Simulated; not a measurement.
The parent structure is C in the diamond structure (space group Fd-3m, No. 227; a = 3.560 Å).

Computed with r2SCAN (plane waves to 500 eV, PAW, without spin-orbit coupling).

Base values:

| Quantity | Result |
|---|---|
| Gap between the host's bands | 4.36 eV |
| Gap character | indirect, Γ → a point along ⟨100⟩, 1.27 Å⁻¹ from Γ |

The change: 0.0169 holes added to each cell, a density of 1.5×10^21 cm⁻³, with a uniform compensating background at fixed cell and a 300 K Fermi–Dirac width.

Q: Estimate the effect on the gap between the host's bands.

A: The gap between the host's bands rises by 0.01 eV, from 4.36 eV to 4.38 eV.

Q: Estimate the effect on the Fermi level from band edge.

A: The Fermi level relative to the doped band's edge (positive inside the band; to 0.05 eV) comes out as +0.35 eV.

Q: Predict the new gap character.

A: The gap character is still indirect, Γ → a point along ⟨100⟩, 1.27 Å⁻¹ from Γ.

Charged cell with a jellium background: band edges are those of the host's band count, and energies are not comparable with the neutral cell. Relaxations keep the symmetry of their start, so a distortion to a lower symmetry or another phase is not found.

The program is a first-principles code.
